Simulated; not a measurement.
A structure of (CaTiO3)4/(KTaO3)4 cubic perovskite (001) superlattice on CaTiO3 (CaTiO3 held in this type, which need not be the stable form; untilted, as the cell's symmetry holds it, where a distortion can lie lower) off equilibrium:

```
CELL_PARAMETERS angstrom
      3.88221     0.00000     0.00000
      0.00000     3.88221     0.00000
      0.00000     0.00000    32.00779
ATOMIC_POSITIONS crystal
  Ca 0.00000 0.00000 0.00000
  O  0.50000 0.50000 0.00000
  Ti 0.50000 0.50000 0.06064
  O  0.50000 0.00000 0.06064
  O  0.00000 0.50000 0.06064
  Ca 0.00000 0.00000 0.12129
  O  0.50000 0.50000 0.12129
  Ti 0.50000 0.50000 0.18193
  O  0.50000 0.00000 0.18193
  O  0.00000 0.50000 0.18193
  Ca 0.00000 0.00000 0.24258
  O  0.50000 0.50000 0.24258
  Ti 0.50000 0.50000 0.30322
  O  0.50000 0.00000 0.30322
  O  0.00000 0.50000 0.30322
  Ca 0.00000 0.00000 0.36387
  O  0.50000 0.50000 0.36387
  Ti 0.50000 0.50000 0.42451
  O  0.50000 0.00000 0.42451
  O  0.00000 0.50000 0.42451
  K  0.00000 0.00000 0.48701
  O  0.50000 0.50000 0.48701
  Ta 0.50000 0.50000 0.55137
  O  0.50000 0.00000 0.55137
  O  0.00000 0.50000 0.55137
  K  0.00000 0.00000 0.61572
  O  0.50000 0.50000 0.61572
  Ta 0.50000 0.50000 0.68008
  O  0.50000 0.00000 0.68008
  O  0.00000 0.50000 0.68008
  K  0.00000 0.00000 0.74443
  O  0.50000 0.50000 0.74443
  Ta 0.50000 0.50000 0.80879
  O  0.50000 0.00000 0.80879
  O  0.00000 0.50000 0.80879
  K  0.00000 0.00000 0.87314
  O  0.50000 0.50000 0.87314
  Ta 0.50000 0.50000 0.93750
  O  0.50000 0.00000 0.93750
  O  0.00000 0.50000 0.93750
```

All values below come from PBE (plane waves to 420 eV, PAW). No spin–orbit coupling; the runs are not spin-polarised. Its k-point mesh 10×10×1, Fermi–Dirac width 0.05 eV.

Question: What forces act on the atoms (eV/Å, in the order given), and what is the pressure?

Answer: 
```
atom     Fx     Fy      Fz
----  -----  -----  ------
Ca1   0.000  0.000   0.918
O2    0.000  0.000  -1.415
Ti3   0.000  0.000   1.995
O4    0.000  0.000  -0.579
O5    0.000  0.000  -0.579
Ca6   0.000  0.000   0.540
O7    0.000  0.000  -1.153
Ti8   0.000  0.000   1.371
O9    0.000  0.000  -0.388
O10   0.000  0.000  -0.388
Ca11  0.000  0.000   0.496
O12   0.000  0.000  -1.085
Ti13  0.000  0.000   1.366
O14   0.000  0.000  -0.386
O15   0.000  0.000  -0.386
Ca16  0.000  0.000   0.611
O17   0.000  0.000  -1.000
Ti18  0.000  0.000   1.801
O19   0.000  0.000  -0.966
O20   0.000  0.000  -0.966
K21   0.000  0.000  -0.235
O22   0.000  0.000   1.371
Ta23  0.000  0.000  -1.795
O24   0.000  0.000   0.340
O25   0.000  0.000   0.340
K26   0.000  0.000  -0.224
O27   0.000  0.000   1.239
Ta28  0.000  0.000  -1.638
O29   0.000  0.000   0.331
O30   0.000  0.000   0.331
K31   0.000  0.000  -0.232
O32   0.000  0.000   1.196
Ta33  0.000  0.000  -1.694
O34   0.000  0.000   0.359
O35   0.000  0.000   0.359
K36   0.000  0.000  -0.348
O37   0.000  0.000   1.086
Ta38  0.000  0.000  -2.396
O39   0.000  0.000   0.901
O40   0.000  0.000   0.901
```

Pressure: 6.47 GPa.
